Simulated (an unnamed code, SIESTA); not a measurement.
A SIESTA input for a self-consistent single point of CaF2 (P1, 3 atoms in the cell) (DFT, GGA PBE, numerical atomic orbitals DZP, PseudoDojo PBE standard norm-conserving potentials (rewritten from UPF to PSML)):

```
# files in the folder: Ca.psml F.psml (PseudoDojo PBE standard)
SystemName  CaF2
SystemLabel CaF2

NumberOfAtoms                3
NumberOfSpecies              2
%block ChemicalSpeciesLabel
  1 20 Ca
  2 9 F
%endblock ChemicalSpeciesLabel
LatticeConstant              1.0 Bohr
%block LatticeVectors
     0.000000000    5.225502805    5.225502805
     5.225502805    0.000000000    5.225502805
     5.225502805    5.225502805    0.000000000
%endblock LatticeVectors
AtomicCoordinatesFormat      Ang
%block AtomicCoordinatesAndAtomicSpecies
     0.003348678   -0.073065329    0.033287682  1
     1.382943091    1.387331491    1.360837947  2
     4.144142231    4.216167838    4.136308371  2
%endblock AtomicCoordinatesAndAtomicSpecies

XC.functional                GGA
XC.authors                   PBE
PAO.BasisSize                DZP
PAO.EnergyShift              0.01 Ry
MeshCutoff                   400 Ry
%block kgrid.MonkhorstPack
    8   0   0  0.0
    0   8   0  0.0
    0   0   8  0.0
%endblock kgrid.MonkhorstPack
OccupationFunction           FD
ElectronicTemperature        116.05 K

MaxSCFIterations             150
SCF.Mixer.Method             Pulay
SCF.Mixer.Weight             0.1
SCF.Mixer.History            6
SCF.DM.Tolerance             1.0E-04
Diag.ParallelOverK           true
WriteForces                  true
Charge.Mulliken              end
```

Write the same calculation as an input for the unnamed code.

This is the input that was run; spellings and numerical settings could be chosen otherwise.

Unnamed-code input:
```yaml
crystal:
  lattice:
    - [0.000000, 2.765217, 2.765217]
    - [2.765217, 0.000000, 2.765217]
    - [2.765217, 2.765217, 0.000000]
  atoms:
    - { symbol: Ca, position: [-0.007798, 0.019836, -0.018625] }
    - { symbol: F, position: [0.246857, 0.245270, 0.254851] }
    - { symbol: F, position: [0.760941, 0.734894, 0.763774] }
kpoints:
  mp_grid:
    grid: [8, 8, 8]
hamiltonian:
  xc: pbe
  pseudopotentials:
    kind: paw
scf:
  occupations:
    method: fermi_dirac
    width: 0.01
output:
  forces: true
  eigenvalues: true
  stress: true
```

Basis settings and potentials, where a program has them, do not carry over. This input uses DFT, PBE, plane waves, default PAW files.

The starting cell has typed, rounded lattice constants, without a prior relaxation at this level. Its lattice was rescaled by a random factor within 2.5 % of one. For this run, on top of that: atoms moved at random.
